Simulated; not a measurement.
Take BaTe in the rock salt structure (space group Fm-3m, No. 225) as the base.

```
CELL_PARAMETERS angstrom
      0.00000     3.47072     3.47072
      3.47072     0.00000     3.47072
      3.47072     3.47072     0.00000
ATOMIC_POSITIONS crystal
  Ba 0.00000 0.00000 0.00000
  Te 0.50000 0.50000 0.50000
```

Levels (PAW): PBEsol (420 eV, no spin-orbit coupling); HSE06 (420 eV, scalar-relativistic without spin-orbit coupling).

Its gap is 1.46 eV with PBEsol and 2.23 eV with HSE06.

The change: a hydrostatic pressure of 3 GPa.

With PBEsol the gap becomes 1.27 eV.

Task: If the HSE06 correction stayed the same, what would the HSE06 gap be, and what does the HSE06 run give?

Result: A rigid correction of +0.77 eV gives 2.04 eV. The HSE06 run gives 2.03 eV, so the two effects roughly add.

Single points use the geometry relaxed with PBEsol. The hybrid gap comes from the SCF mesh plus the semilocal run's edge points and a few special points and is an upper bound. With Te present, leaving out spin-orbit coupling can change the band edges. Load acts through the strain it causes; cell and atoms are relaxed under it. No phonon test of stability was made.
